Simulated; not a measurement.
**Mg, element substitutions**

Base system: Mg in the hcp (Mg type) structure (space group P6_3/mmc, No. 194; a = 3.1731 Å, c = 5.1827 Å).

Each row replaces one element on all its sites; cell and atoms are relaxed.

The values are results of r2SCAN (PAW, no spin-orbit coupling), not measurements.

```
change      density  shortest interatomic distance
-------  ----------  -----------------------------
base     1.79 g/cm³                        3.173 Å
Mg → Na  1.01 g/cm³                        3.764 Å
Mg → Zr  6.45 g/cm³                        3.185 Å
Mg → Li  0.55 g/cm³                        3.095 Å
```

No phonon test of stability was made. The final runs are not spin-polarised. This is not the structure that Na has at room temperature and ambient pressure. This is not the structure that Li has at room temperature and ambient pressure.
